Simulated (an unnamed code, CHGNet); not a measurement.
For BaSi₂ (P-3m1, No. 164; start mp-7655; the trigonal high-pressure form, not the orthorhombic phase stable at ambient pressure), the machine-learned potential CHGNet 0.3.0 (trained on PBE and PBE+U data) gives:

| Quantity | Value |
|---|---|
| lattice parameter a | 4.058 Å |
| c axis length | 5.446 Å |
| formation enthalpy | -0.402 eV/atom |

What does PBE-D4 in the unnamed code (plane waves, PAW) give for the same quantities?


- lattice constant a: 4.031 Å (shrinks by 0.7 %)
- lattice parameter c: 5.259 Å (shrinks by 3.4 %)
- formation enthalpy: -0.387 eV/atom (moves by +0.015 eV/atom)

Changes are worked out from the printed values.

Unless a cell is named, each level is at its own relaxed cell (CHGNet 0.3.0 25.89, PBE-D4 24.67 Å³/atom).

Caveats: the energies of CHGNet 0.3.0 hold corrections fitted to measured formation enthalpies (CHGNet 0.3.0); the relaxation could not lower the start's symmetry, so the cell can be a saddle point above a distorted one (CHGNet 0.3.0, PBE-D4); a distance in the relaxed structure lies near a switch of the dispersion term, which can move the cell (PBE-D4). The unnamed code's density-functional and Hartree–Fock values are scalar-relativistic unless marked +SOC, with PAW data made under PBE.

The unnamed code is a first-principles code.
